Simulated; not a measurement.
Phonon-limited resistivity of OsAl (Pm-3m) against temperature in μΩ·cm, PBEsol, DFPT electron-phonon coupling, linearised Boltzmann equation, harmonic crystal at a fixed cell.

```json
[
 {"T": "50 K", "ρ": "0.43"},
 {"T": "77 K", "ρ": "1.10"},
 {"T": "100 K", "ρ": "1.70"},
 {"T": "150 K", "ρ": "3.0"},
 {"T": "200 K", "ρ": "4.3"},
 {"T": "250 K", "ρ": "[?]"},
 {"T": "273 K", "ρ": "[?]"},
 {"T": "300 K", "ρ": "6.7"},
 {"T": "350 K", "ρ": "7.9"},
 {"T": "400 K", "ρ": "9.1"},
 {"T": "500 K", "ρ": "[?]"},
 {"T": "600 K", "ρ": "13.9"}
]
```

Q: Complete the blanks.

A: 
- 250 K, ρ: 5.5
- 273 K, ρ: 6.1
- 500 K, ρ: 11.5

A metal at this level (no band gap). Only scattering by harmonic phonons is included (no impurities, grain boundaries, electron-electron scattering or thermal expansion). Spin-orbit coupling is left out, which matters with elements this heavy. The squared frequency of the phonon mode least converged on the k mesh is uncertain by about 11 %. Halving the electron mesh (20x20x20) moves the resistivity by up to 5 %. Smearing 0.20 eV; phonons on a 5x5x5 q mesh, which this run doesn't test and which matters most at low temperature.

Computed structure, not matched to a measured one here, so possibly hypothetical: OsAl (Pm-3m).
